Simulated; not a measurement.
Sr under a change: uniaxial strain ε_zz = −1.00 %

Base system: Sr in the fcc (Cu type) structure (space group Fm-3m, No. 225; a = 6.0289 Å). Axes: x, y, z lie along the cube axes.

The change: the cell is compressed by 1.00 % along z with no lateral relaxation, atoms relaxed at fixed cell.

The values are results of PBE, PAW, 420 eV (scalar-relativistic without spin-orbit coupling), not measurements. Settings: 13×13×13 k-points, 0.05 eV Fermi–Dirac smearing.

```json
[
 {"quantity": "volume per atom", "base": "54.78 Å³", "changed": "54.24 Å³", "shift": "-0.548 Å³"},
 {"quantity": "space group", "base": "Fm-3m (No. 225)", "changed": "I4/mmm (No. 139)", "shift": "–"},
 {"quantity": "energy relative to the base (free energy F)", "base": "0 meV/atom", "changed": "+0.3 meV/atom", "shift": "+0.3 meV/atom"},
 {"quantity": "pressure (mean of the normal stresses, compression positive)", "base": "0.0 GPa", "changed": "0.1 GPa", "shift": "+0.1 GPa"},
 {"quantity": "band gap", "base": "zero", "changed": "zero", "shift": "–"},
 {"quantity": "stress (xx, yy, zz, yz, xz, xy; compression positive) (rough)", "base": "–", "changed": "(0.1, 0.1, 0.2, 0.0, 0.0, 0.0) GPa", "shift": "–"}
]
```

Without a gap, meshes like the base's 13×13×13 leave anisotropic stresses uncertain by several tenths of a GPa, and small strain energies with them. Stability against distortions was not tested.
